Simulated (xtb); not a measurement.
xtb 6.7.1, GFN2-xTB: Ba(hfac)(fmdH) (FC(F)(F)C1=CC(=[O]->[Ba]2([NH]C=[NH]->2)[O]1)C(F)(F)F), 21 atoms. The geometry is a generated start, not checked to be a minimum at this level.

```
Quantity                  Result
-----------------  -------------
run flags                 --grad
method                  GFN2-xTB
--acc                1 (default)
--etemp (K)        300 (default)
basis functions               78
valence electrons             94
```

```xyz
21

Ba    -1.3369    -0.6134    -0.4437
F      1.0004     3.3720    -1.4163
C      1.8823     2.3827    -1.2212
F      2.9091     2.9005    -0.5409
F      2.3488     2.0272    -2.4274
C      1.1904     1.1876    -0.5422
C      1.8076     0.6404     0.5774
C      1.2431    -0.4291     1.2694
C      2.0517    -0.9071     2.4903
F      1.4803    -1.9675     3.0624
F      3.3057    -1.2530     2.1657
F      2.1439     0.0502     3.4267
O      0.1871    -1.0236     1.0313
O      0.1362     0.8262    -1.0804
H      2.7405     1.0507     0.9251
C     -3.8698    -1.3807    -1.2192
N     -2.8522    -2.0122    -1.7226
N     -3.7487    -0.4131    -0.3603
H     -4.8800    -1.6784    -1.5343
H     -3.1066    -2.7415    -2.3780
H     -4.6330    -0.0181    -0.0617
```

One run each on 1 thread. Values of broydamp tried: 0.02, 0.05, 0.1, 0.2, 0.4 (default), 0.6, 0.8, 1.

Question: Which value of broydamp needs the fewest SCC iterations, and what happens away from it?

Answer: Fewest SCC iterations: 0.2 with 17. The count rises to 38 at 0.02. All converge to one solution.

```
broydamp       SCC iterations            end
-------------  --------------  -------------
0.02                       38  same solution
0.05                       30  same solution
0.1                        20  same solution
0.2                        17  same solution
0.4 (default)              20  same solution
0.6                        28  same solution
0.8                        31  same solution
1                          34  same solution
```
